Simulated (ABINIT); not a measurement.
# Convergence study of the SCF threshold for SnSeS (P3m1, 3 atoms in the cell)

```xyz
3
Lattice="3.7790 0.0000 0.0000 -1.8895 3.2727 0.0000 0.0000 0.0000 6.3959" Properties=species:S:1:pos:R:3 pbc="T T T"
Sn     0.0000     2.1818     0.0989
Se     0.0000     0.0000     4.8462
S      1.8895     1.0909     1.5007
```

Level of theory: LDA (PW92), PAW (JTH v2.0 LDA PAW) (plane waves; ABINIT).

Base settings: pseudos = [Sn.LDA_PW-JTH.xml, Se.LDA_PW-JTH.xml, S.LDA_PW-JTH.xml]; ecut = 21 Ha; pawecutdg = 42 Ha; pawxcdev = 0; ixc = 7; occopt = 1; ngkpt = 3 3 2; nshiftk = 1; shiftk = 0 0 0; potentials = JTH v2.0 LDA PAW.

The mesh stays at the base's, so the ladder's end is converged at best in this setting alone.

Only quantities that move along the ladder and can be compared are tabulated; the gap is left out on so coarse a mesh.

The count of work is k-points × plane waves × bands × iterations; it is no time. 

The starting cell comes from a database of computed structures (which also holds hypothetical and non-ambient phases and stackings), without a prior relaxation at this level. Its lattice was rescaled by up to half a per cent. One atom was moved a little off its site on purpose.

Steps (toldfe): 0.0037 Ha; 0.00037 Ha; 3.7e-05 Ha; 3.7e-06 Ha; 3.7e-07 Ha; 3.7e-08 Ha; 3.7e-09 Ha; 1e-09 Ha; 3.7e-10 Ha; 3.7e-12 Ha; 3.7e-14 Ha.

Task: What is the coarsest toldfe that holds the forces within 0.02 eV/Å of the last step, with all finer ones?

Result: 3.7e-07 Ha, at 0.26 of the last step's count of work; the step before is off by 0.027 eV/Å.

Task: What is the coarsest toldfe that holds the pressure within 0.5 GPa of the last step, with all finer ones?

Result: 0.00037 Ha, at 0.16 of the last step's count of work; the step before is off by 0.59 GPa.

| toldfe | pressure (GPa) | largest difference of a force vector from the last step's (eV/Å) | count of work / last |
|---|---|---|---|
| 0.0037 Ha | -2.68 | 0.134 | 0.13 |
| 0.00037 Ha | -2.04 | 0.048 | 0.16 |
| 3.7e-05 Ha | -2.04 | 0.048 | 0.16 |
| 3.7e-06 Ha | -2.29 | 0.027 | 0.19 |
| 3.7e-07 Ha | -2.11 | 0.002 | 0.26 |
| 3.7e-08 Ha | -2.09 | 0.000 | 0.32 |
| 3.7e-09 Ha | -2.09 | 0.000 | 0.35 |
| 1e-09 Ha | -2.09 | 0.000 | 0.35 |
| 3.7e-10 Ha | -2.09 | 0.000 | 0.39 |
| 3.7e-12 Ha | -2.09 | 0.000 | 0.45 |
| 3.7e-14 Ha | -2.09 | 0.000 | 1.0 |
